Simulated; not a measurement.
The starting structures come from a database of crystals and need not be the phases stable at ambient conditions.

Evanescent states of ZnGeP₂ (I-42d, chalcopyrite, not sure to be the ambient phase, 8 atoms a cell, 19.9 Å³ an atom) along the normal of (001)

Method: PBEsol (plane waves, PAW).

The gap is the functional's own, uncorrected, and κ follows it; spin-orbit coupling is left out.

Energies count from the valence-band top; κ is the least over a 6×6 mesh across the current.

| E (eV) | κ (1/Å) | where |
|---|---|---|
| 0.04 | 0.029 | Γ |
| 0.10 | 0.049 | Γ |
| 0.17 | 0.062 | Γ |
| 0.24 | 0.071 | Γ |
| 0.32 | (withheld) | Γ |
| 0.39 | (withheld) | Γ |
| 0.46 | (withheld) | Γ |
| 0.53 | (withheld) | Γ |
| 0.59 | (withheld) | Γ |
| 0.67 | (withheld) | Γ |
| 0.73 | (withheld) | Γ |
| 0.81 | (withheld) | Γ |
| 0.88 | 0.089 | Γ |
| 0.94 | 0.086 | Γ |
| 1.01 | 0.081 | Γ |
| 1.08 | 0.047 | off Γ |

Question: Complete the blanks.

Answer: 
- 0.32, κ (1/Å): 0.078
- 0.39, κ (1/Å): 0.083
- 0.46, κ (1/Å): 0.087
- 0.53, κ (1/Å): 0.090
- 0.59, κ (1/Å): 0.091
- 0.67, κ (1/Å): 0.092
- 0.73, κ (1/Å): 0.092
- 0.81, κ (1/Å): 0.091
